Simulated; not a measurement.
Unnamed-code run on ZnSnO3 (R3c, 10 atoms in the cell): self-consistent single point.

Level of theory: PBE, PAW files (plane waves; the unnamed code).

```
ZnSnO3
1.0
    2.74046     1.58220     4.85670
   -2.74046     1.58220     4.85670
    0.00000    -3.16441     4.85670
Zn Sn O
2 2 6
Direct
  0.28407   0.28407   0.28407
  0.78407   0.78407   0.78407
  0.00184   0.00184   0.00184
  0.50184   0.50184   0.50184
  0.89277   0.21281   0.60710
  0.60710   0.89277   0.21281
  0.21281   0.60710   0.89277
  0.10710   0.71281   0.39277
  0.71281   0.39277   0.10710
  0.39277   0.10710   0.71281
```

Reference input (self-consistent single point, DFT, HSE06, plane waves, PAW files made with PBE): basis.ecutwfc = 30.9 Ry; kpoints.mp_grid.grid = 3 3 3; hamiltonian.xc = hse06; hamiltonian.pseudopotentials = {kind: paw} (the program's default PAW files); scf.occupations.method = fixed. This run's input differs from it in these lines:

Unnamed-code input:
```diff
@@ -21,3 +21,3 @@
 hamiltonian:
-  xc: hse06
+  xc: pbe
   pseudopotentials: { paw: { folder: ./paw }, kind: paw }
```

Log, with long lists cut:

```
SCF iter   1: F=—  HF=-22092.664417 eV  |F-HF|=—  |Δ(HF+E_count)|=         —  Δρ=8.79e-2  dr2=5.68e0  ethr=3.10e-3  ⟨swp⟩=4.0  Hψ=1223  notcnv=0  defer=44
all-band conjugate gradients solve this SCF's bands
preconditioner: auto → Resta (q_TF=auto, 2.569 Å⁻¹)
SCF iter   2: F=—  HF=-22091.235286 eV  |F-HF|=—  |Δ(HF+E_count)|=    1.43e0  Δρ=2.95e-2  dr2=6.89e-1  ethr=3.10e-3  ⟨swp⟩=2.0  Hψ=557  notcnv=0  defer=46
   [... lines left out ...]
SCF iter   7: F=—  HF=-22091.067006 eV  |F-HF|=—  |Δ(HF+E_count)|=   2.97e-4  Δρ=2.54e-4  dr2=7.53e-5  ethr=5.11e-7  ⟨swp⟩=2.2  Hψ=483  notcnv=0  defer=48
SCF iter   8: F=—  HF=-22091.067102 eV  |F-HF|=—  |Δ(HF+E_count)|=   9.57e-5  Δρ=8.15e-5  dr2=5.57e-6  ethr=8.56e-8  ⟨swp⟩=2.0  Hψ=528  notcnv=0  defer=32
SCF iter   9: F=—  HF=-22091.067107 eV  |F-HF|=—  |Δ(HF+E_count)|=   5.16e-6  Δρ=1.43e-5  dr2=2.89e-7  ethr=6.33e-9  ⟨swp⟩=2.0  Hψ=539  notcnv=0  defer=40
SCF iter  10: F=-22091.067107 eV  HF=-22091.067107 eV  |F-HF|=1.68e-8  |Δ(HF+E_count)|=   2.53e-7  Δρ=3.15e-6  dr2=1.41e-8  ethr=1.14e-10  ⟨swp⟩=12.5  Hψ=1838  notcnv=0
SCF 1 converged in 10 iterations: F = -22091.067107 eV  dr2 = 1.41e-8
Free energy (F): -22091.067107 eV
Internal energy: -22091.067107 eV  (E = F + TS)
E sigma→0 (E₀):  -22091.067107 eV
Fermi energy:    7.495980 eV
--- Forces (eV/Å), atoms counted from 1 ---
  atom   1  Zn    -0.00000000     0.00000000    -0.04288076
  atom   2  Zn     0.00000000     0.00000000    -0.04288076
  atom   3  Sn     0.00000000     0.00000000    -0.07741674
  atom   4  Sn    -0.00000000     0.00000000    -0.07741674
  atom   5  O     -0.04713028    -0.01681443     0.04010072
  atom   6  O      0.03812686    -0.03240881     0.04010072
  atom   7  O      0.00900342     0.04922324     0.04010072
  atom   8  O     -0.00900342     0.04922324     0.04010072
  atom   9  O      0.04713028    -0.01681443     0.04010072
  atom  10  O     -0.03812686    -0.03240881     0.04010072
--- Stress (GPa, compression-positive) ---
      -11.537813      -0.000000       0.000000
        0.000000     -11.537813      -0.000000
        0.000000      -0.000000      -9.709690
  P = ⅓ Tr σ = -10.9284 GPa (-109.284 kbar)
  The stress holds the Pulay correction. Without it, at fixed plane waves, as pw.x and ABINIT print it: P = -11.3201 GPa
```

The run converged in 10 iterations. Against the reference run the pressure goes from -18.65 to -10.93 GPa, the largest force goes from 0.307 to 0.077 eV/Å and the gap on the mesh goes from 2.142 to 0.601 eV.

The starting cell comes from a database of computed structures (which also holds hypothetical and non-ambient phases and stackings), without a prior relaxation at this level. Its lattice was rescaled by a random factor within 2.5 % of one. With a pressure of about -11 GPa the cell is away from its equilibrium volume at this level. The unnamed code's pressure includes its estimate of the finite-basis (Pulay) stress.
